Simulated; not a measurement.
The starting structures come from a database of crystals and need not be the phases stable at ambient conditions.

By PBEsol, the system below comes out a metal.

A figure of merit of an interconnect metal is its ballistic conductance per area.

Consider the following.

```xyz
8
Lattice="5.0552 0.0000 0.0000 -2.5276 4.3779 0.0000 0.0000 0.0000 4.1171" Properties=species:S:1:pos:R:3 pbc="T T T"
Co     1.2347     0.7128     1.0293
Co     1.2929     3.6651     3.0878
Co     0.0000     1.4257     3.0878
Co     2.5276     2.9522     1.0293
Co     3.8205     0.7128     1.0293
Co    -1.2929     3.6651     3.0878
W      0.0000     2.9186     1.0293
W      2.5276     1.4593     3.0878
```

The cell is taken as given; by PBEsol it stands under a pressure of -6.2 GPa.

The converged state is a weak ferromagnet: -0.34 μB on each Co and 0.11 μB on each W, -1.62 μB per cell in all, so that spin up is the minority spin.

The current flows along the normal of the first two printed cell vectors, the (001) plane of the conventional cell. No spin-orbit coupling; the value is a mean over 0.1 eV about the Fermi level. The run is spin-polarised; the ferromagnetic order is imposed and was not compared with others.

Q: Estimate the ballistic conductance per area that the program with PBEsol returns for this system.

A: 0.53 × 10¹⁵ S/m² for both spins, 0.42 from spin up and 0.11 from spin down (polarisation 58 %).
